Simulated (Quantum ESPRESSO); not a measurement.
Quantum ESPRESSO run on Bi (R-3m, 2 atoms in the cell): self-consistent single point.

Method of the run: PBEsol, PseudoDojo standard norm-conserving (PBESOL) pseudopotentials (plane waves; Quantum ESPRESSO 7.5).

```
CELL_PARAMETERS angstrom
      4.14499    -2.26363     0.00000
      4.14499     2.26363     0.00000
      2.90880     0.00000     3.72073
ATOMIC_POSITIONS crystal
  Bi 0.23824 0.23824 0.23824
  Bi 0.76600 0.76600 0.76600
```

Reference input (self-consistent single point, DFT, PBEsol, plane waves, PseudoDojo standard norm-conserving (PBESOL) pseudopotentials): ecutwfc = 70 Ry; occupations = smearing; smearing = gaussian; degauss = 0.0073499 Ry; potentials = {Bi: Bi.upf}; K_POINTS = automatic 5 5 5 0 0 0; conv_thr = 1e-09 Ry; mixing_beta = 0.7. This run's input differs from it in these lines:

```diff
@@ -18,3 +18,3 @@
 &ELECTRONS
-   conv_thr = 1.0d-9
+   conv_thr = 7.3e-04
    mixing_beta = 0.7
```

Output, abridged:

```
     Self-consistent Calculation

     iteration #  1     ecut=    70.00 Ry     beta= 0.70

     Threshold (ethr) on eigenvalues was too large:
     Diagonalizing with lowered threshold

     total energy              =    -326.72423286 Ry
     estimated scf accuracy    <       0.00564906 Ry

     iteration #  2     ecut=    70.00 Ry     beta= 0.70
     End of self-consistent calculation

     the Fermi energy is     9.7918 ev

!    total energy              =    -326.72472895 Ry
     estimated scf accuracy    <       0.00032914 Ry
     smearing contrib. (-TS)   =      -0.00007429 Ry
     internal energy E=F+TS    =    -326.72465466 Ry

     convergence has been achieved in   2 iterations

     Forces acting on atoms (cartesian axes, Ry/au):

     atom    1 type  1   force =     0.01589752    0.00000000    0.00526111
     atom    2 type  1   force =    -0.01589752    0.00000000   -0.00526111

     Total force =     0.023682     Total SCF correction =     0.030547
     SCF correction compared to forces is large: reduce conv_thr to get better values

          total   stress  (Ry/bohr**3)                   (kbar)     P=       -1.84
  -0.00004941   0.00000000  -0.00001943           -7.27        0.00       -2.86
   0.00000000   0.00000925   0.00000000            0.00        1.36        0.00
  -0.00001943   0.00000000   0.00000270           -2.86        0.00        0.40

   JOB DONE.
```

The run converged in 2 iterations. Against the reference run the free energy hardly moves (within 1 meV/atom), the pressure goes from -0.82 to -0.18 GPa, the largest force goes from 0.171 to 0.431 eV/Å and reverses its direction, and the gap on the mesh moves little (0.260 to 0.259 eV). Bismuth is a semimetal: this gap only reflects the coarse 5 5 5 mesh, which misses the band overlap. The full log also holds: “SCF correction compared to forces is large: reduce conv_thr to get better values”.

The starting cell has typed, rounded lattice constants, without a prior relaxation at this level. Its lattice was rescaled by up to half a per cent. One atom was moved a little off its site on purpose. Spin-orbit coupling is off.
